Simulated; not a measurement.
Results of G0W0@PBEsol+SOC (plane waves, hard PAW, contour deformation, complete-basis limit, spin–orbit shift from PBEsol) for BeSO4 (I-4, No. 82).

Settings: largest k mesh 6×6×6 (not extrapolated in the mesh).

Cell (measured lattice):

```yaml
crystal:
  lattice:
    - [-2.24500, 2.24500, 3.45000]
    - [2.24500, -2.24500, 3.45000]
    - [2.24500, 2.24500, -3.45000]
  atoms:
    - { symbol: S, position: [0.00000, 0.00000, 0.00000] }
    - { symbol: Be, position: [0.75000, 0.25000, 0.50000] }
    - { symbol: O, position: [0.36400, 0.00200, 0.10600] }
    - { symbol: O, position: [0.99800, 0.10400, 0.36200] }
    - { symbol: O, position: [0.89600, 0.25800, 0.89400] }
    - { symbol: O, position: [0.74200, 0.63600, 0.63800] }
```

Problem. What does this level give for the band gap?

Solution. 
* **band gap**: 10.44 eV

Note: spin–orbit coupling enters as the shift of the gap found with a semilocal functional; cell and atoms aren't relaxed at this level.

The computed numbers hold no vibrational or temperature effects.
